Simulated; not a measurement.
Output of an unnamed-code run (abridged):

```
WARN the atoms were moved onto the symmetric positions of the space group found under crystal.symmetry.tolerance 1.0e-5 (fractional …
WARN dft: RAYON_NUM_THREADS=1 ignored (pool sized by the plan → 1); use --threads N
Pseudopotentials: kind: paw
Pseudopotential: O, paw, valence charge 6
Pseudopotential: Zr, paw, valence charge 12
Crystal: 9 atoms, lattice volume = 242.296 Å³
Basis set: ecut = 420 eV, 4667 PW (Γ), exchange–correlation on 50×50×288 points (8 copies of the dense FFT grid, shifted against one another)
Bands: 45, of which v1, the nominal top of the filled ones, is band 36 counted from 1 (35 counted from 0)
Symmetry: 12 space group operations
Space group: P-3m1 (ITA 164), of the structure as read, at distance tolerance 6.2e-5 Å
k-points: 8 of 49
Initial density: superposition of atomic densities (neutral atoms: chi_scale 0, normalization atom), corrected by the library's trained network
Initial wavefunctions: pseudopotential atomic-orbital guess
Eigensolver: davidson
Functional: x = pbe(κ = 0.804, μ = 0.2195149727645171), c = pbe(β = 0.06672455060314922)
SCF iter   1: F=—  HF=-15970.219724 eV  |F-HF|=—  |Δ(HF+E_count)|=         —  Δρ=3.26e-3  dr2=7.14e-2  ethr=1.77e-3  ⟨swp⟩=7.6  Hψ=1582  notcnv=0
all-band conjugate gradients solve this SCF's bands
preconditioner: auto → Resta (q_TF=auto, 2.229 Å⁻¹)
SCF iter   2: F=—  HF=-15970.212171 eV  |F-HF|=—  |Δ(HF+E_count)|=   7.55e-3  Δρ=3.17e-3  dr2=1.99e-2  ethr=9.91e-5  ⟨swp⟩=3.5  Hψ=675  notcnv=0  defer=8
SCF iter   3: F=—  HF=-15970.208830 eV  |F-HF|=—  |Δ(HF+E_count)|=   3.34e-3  Δρ=8.42e-4  dr2=2.85e-3  ethr=2.77e-5  ⟨swp⟩=2.4  Hψ=579  notcnv=0  defer=8
SCF iter   4: F=—  HF=-15970.208596 eV  |F-HF|=—  |Δ(HF+E_count)|=   2.34e-4  Δρ=3.85e-4  dr2=3.37e-4  ethr=3.95e-6  ⟨swp⟩=3.9  Hψ=782  notcnv=0  defer=8
SCF iter   5: F=—  HF=-15970.208702 eV  |F-HF|=—  |Δ(HF+E_count)|=   1.05e-4  Δρ=1.32e-4  dr2=3.23e-5  ethr=4.67e-7  ⟨swp⟩=2.6  Hψ=624  notcnv=0  defer=8
SCF iter   6: F=—  HF=-15970.209245 eV  |F-HF|=—  |Δ(HF+E_count)|=   5.44e-4  Δρ=6.12e-5  dr2=5.97e-6  ethr=4.49e-8  ⟨swp⟩=2.5  Hψ=691  notcnv=0  defer=8
SCF iter   7: F=—  HF=-15970.209247 eV  |F-HF|=—  |Δ(HF+E_count)|=   1.18e-6  Δρ=1.36e-5  dr2=2.77e-7  ethr=8.30e-9  ⟨swp⟩=2.0  Hψ=526  notcnv=0  defer=8
SCF iter   8: F=-15970.209247 eV  HF=-15970.209247 eV  |F-HF|=1.73e-8  |Δ(HF+E_count)|=   5.22e-7  Δρ=4.43e-6  dr2=4.49e-8  ethr=1.39e-10  ⟨swp⟩=14.2  Hψ=1613  notcnv=0
SCF 1 converged in 8 iterations: F = -15970.209247 eV  dr2 = 4.49e-8
SCF converged after 8 iterations
Free energy (F): -15970.209247 eV
Harris-Foulkes:  -15970.209247 eV  (|F-HF|=1.73e-8)
Internal energy: -15970.209247 eV  (E = F + TS)
E sigma→0 (E₀):  -15970.209247 eV
Fermi energy:    2.877221 eV
--- Per-component energies (eV) ---
  E_band       = -955.774745
  E_kinetic    = 2048.347914
  E_local      = -55744.086239  (includes V_loc(G=0)·N_el)
  E_nonlocal   = 513.618408
  E_hartree    = 26908.601923
  E_xc         = -931.550361
  E_vxc        = -1142.524941  (∫ρ·V_xc dr)
  E_paw        = -9805.203988  (= ΣΔE_a)
  E_vpaw       = -448.357260  (= ΣTr[D̂ρ^β])
  E_aug_tail   = 0.014860  (compensation charges beyond the density's cutoff)
  E_ewald      = 21040.048236
  E_smearing   = -0.000000  (= −TS)
  E_closure    = 0.000000  (closes the sum)
  Σ components = -15970.209247   (vs F -15970.209247, Δ=0.00e0)
--- Forces (eV/Å), atoms counted from 1 ---
  atom   1  O     -0.00000000    -0.00000000    -0.56061908
  atom   2  O     -0.00000000     0.00000000     0.30700259
  atom   3  O      0.00000000    -0.00000000    -0.39432187
  atom   4  O     -0.00000000     0.00000000     0.39432187
  atom   5  O      0.00000000    -0.00000000    -0.30700259
  atom   6  O      0.00000000     0.00000000     0.56061908
  atom   7  Zr    -0.00000000     0.00000000     0.85618361
  atom   8  Zr     0.00000000    -0.00000000     0.00000000
  atom   9  Zr     0.00000000    -0.00000000    -0.85618361
  max |Σ_I F_I| component: 4.94e-29 eV/Å
--- Stress (GPa, compression-positive) ---
       -4.752870      -0.000000       0.000000
       -0.000000      -4.752870      -0.000000
        0.000000      -0.000000      -1.123384
  P = ⅓ Tr σ = -3.5430 GPa (-35.430 kbar)
  The stress holds the Pulay correction. Without it, at fixed plane waves, as pw.x and ABINIT print it: P = -3.8281 GPa
--- Band table (eV; the first three rows and the last of 8) ---
  k-point 0: bands = ["-46.9902", "-46.9757", "-46.9599", "-25.3560", "-25.1536", "-24.9040", "-24.8633", "-24.8633", "-24.7668", "-24.7668", "-24.7612", "-24.7612", "-16.6592", "-15.8605", "-15.7757", "-14.8421", "-14.1842", "-14.0773", "-3.7349", [...]
  k-point 1: bands = ["-46.9836", "-46.9705", "-46.9559", "-25.3277", "-25.1632", "-24.9487", "-24.9313", "-24.8801", "-24.8610", "-24.8288", "-24.7818", "-24.7750", "-16.4369", "-15.6774", "-15.5943", "-14.9548", "-14.3007", "-14.2137", "-3.5650", [...]
  k-point 2: bands = ["-46.9680", "-46.9587", "-46.9475", "-25.3073", "-25.2412", "-25.0993", "-25.0657", "-25.0015", "-24.9174", "-24.8833", "-24.8153", "-24.8061", "-15.9765", "-15.4273", "-15.2847", "-15.0622", "-14.4483", "-14.4100", "-3.5508", [...]
  k-point 7: bands = ["-46.9473", "-46.9455", "-46.9412", "-25.3305", "-25.2442", "-25.1982", "-25.1509", "-25.0399", "-25.0261", "-24.9897", "-24.9820", "-24.8839", "-15.4610", "-15.4028", "-15.2075", "-14.9583", "-14.3876", "-14.3868", "-3.4860", [...]
```

The structure:

```xyz
9
Lattice="3.6172 0.0000 0.0000 1.8086 3.1326 0.0000 0.0000 0.0000 21.3835" Properties=species:S:1:pos:R:3 pbc="T T T"
O      1.8086     1.0442     7.0000
O      0.0000     0.0000     8.4767
O      3.6172     2.0884     9.9534
O      1.8086     1.0442    11.4301
O      0.0000     0.0000    12.9068
O      3.6172     2.0884    14.3835
Zr     3.6172     2.0884     7.7383
Zr     0.0000     0.0000    10.6917
Zr     1.8086     1.0442    13.6451
```

Question: Write an input that gives this output.

Answer: Other spellings and defaults could give the same log, and not every line can be read from it. The input that was run (DFT, PBE, plane waves, default PAW files):

Unnamed-code input:
```yaml
crystal:
  lattice:
    - [3.61716900, 0.00000000, 0.00000000]
    - [1.80858500, 3.13256100, 0.00000000]
    - [0.00000000, 0.00000000, 21.38348000]
  atoms:
    - { symbol: O, position: [0.33333300, 0.33333300, 0.32735600] }
    - { symbol: O, position: [0.00000000, 0.00000000, 0.39641300] }
    - { symbol: O, position: [0.66666700, 0.66666700, 0.46547100] }
    - { symbol: O, position: [0.33333300, 0.33333300, 0.53452900] }
    - { symbol: O, position: [0.00000000, 0.00000000, 0.60358700] }
    - { symbol: O, position: [0.66666700, 0.66666700, 0.67264400] }
    - { symbol: Zr, position: [0.66666700, 0.66666700, 0.36188200] }
    - { symbol: Zr, position: [0.00000000, 0.00000000, 0.49999800] }
    - { symbol: Zr, position: [0.33333300, 0.33333300, 0.63811400] }
basis:
  ecutwfc: 420.0
kpoints:
  mp_grid: { grid: [7, 7, 1] }
hamiltonian:
  xc: pbe
  pseudopotentials: { kind: paw }
scf:
  occupations: { method: fermi_dirac, width: 0.01 }
output:
  forces: true
  eigenvalues: true
  stress: true
```

The starting cell has typed, rounded lattice constants, without a prior relaxation at this level. The slab is cut from that crystal, and its faces are unrelaxed. Its lattice was rescaled by up to half a per cent. Spin polarisation is off, though cut faces can carry moments; a gap of a slab can lie between surface states.

The unnamed code is an electronic-structure program.
